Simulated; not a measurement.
Consider a (0001) superlattice of 6 layers of ZnSe and 6 of CdS (both in the wurtzite type), in-plane lattice that of CdS; the cell holds Zn6Se6Cd6S6 (ZnSe held in this type, which need not be the stable form). Offsets are the edge of CdS less that of ZnSe.

Methods: PBE (plane waves to 420 eV, PAW); HSE06 (plane waves to 420 eV, PAW); HSE06 with spin-orbit coupling (plane waves to 420 eV, PAW). Geometries and values that name no level are of the first. Values not marked SOC have no spin–orbit coupling; PBE gaps are too small against experiment. Its k-point mesh 9×9×1, Fermi–Dirac width 0.01 eV. HSE06 ran on meshes of its own (6×6×1, 6×6×3); its edges and gaps are taken over the mesh and over extra points off it, mostly where PBE has its edges.

### Question
Predict its period, gap and band alignment.

### Answer
period: 40.08 Å
in-plane lattice vector: 4.196 Å
strain of bulk ZnSe held on this lattice, in plane and along the normal: +3.67 %, then -1.96 %
PBE gap of the superlattice over the mesh and listed points off it: 0.83 eV
HSE06 gap of the superlattice over the mesh and listed points off it: 1.78 eV
HSE06+SOC gap of the superlattice over the mesh and listed points off it: 1.64 eV
valence offset, CdS less ZnSe (PBE): -0.38 eV
valence offset, CdS less ZnSe (HSE06 edges on the PBE line-up): -0.41 eV
